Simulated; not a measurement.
Reference: SnAs (Fm-3m), PBEsol, DFPT electron-phonon coupling, linearised Boltzmann equation (plane waves, PAW, scalar-relativistic); geometry: relaxed with this functional, without spin-orbit coupling.

Space group Fm-3m (No. 225); a = b = c = 5.713 Å, α = β = γ = 90.00°

```
atom  site  symmetry       x       y       z
----  ----  --------  ------  ------  ------
Sn      4b      m-3m  0.5000  0.5000  0.5000
As      4a      m-3m  0.0000  0.0000  0.0000
```
(The calculation used a cell of 2 atoms; values per cell refer to that cell.)

The resistivity at 300 K comes out as 7.8 μΩ·cm.

Replace Sn by Y on the same sites and relax. What happens?

YAs (Fm-3m): volume per atom 23.3 to 23.7 Å³; resistivity at 300 K rises (7.8 μΩ·cm to 21 μΩ·cm).

Swap Sn for Sc, keeping the structure type. How do these values move?

ScAs (Fm-3m): volume per atom 23.3 to 19.8 Å³; resistivity at 300 K rises (7.8 μΩ·cm to 14.3 μΩ·cm).

Replace Sn by La on the same sites and relax. What happens?

LaAs (Fm-3m): volume per atom 23.3 to 28.5 Å³; resistivity at 300 K rises (7.8 μΩ·cm to 68 μΩ·cm).

Moves up to 14 % count as about the same. SnAs is a metal; YAs, ScAs and LaAs are semimetals, whose few carriers, and so resistivities, depend strongly on the band overlap that the functional gives. Harmonic phonons alone scatter; means over directions. Halving the electron mesh moves these values by up to 10 %; q meshes are mostly untested. Some of the runs warned that the eigensolver left states short of its tolerance. Spin-orbit coupling is left out.

Formula and space group known from diffraction (Crystallography Open Database), not checked to be the room-temperature form: LaAs (Fm-3m), ScAs (Fm-3m), SnAs (Fm-3m), YAs (Fm-3m).
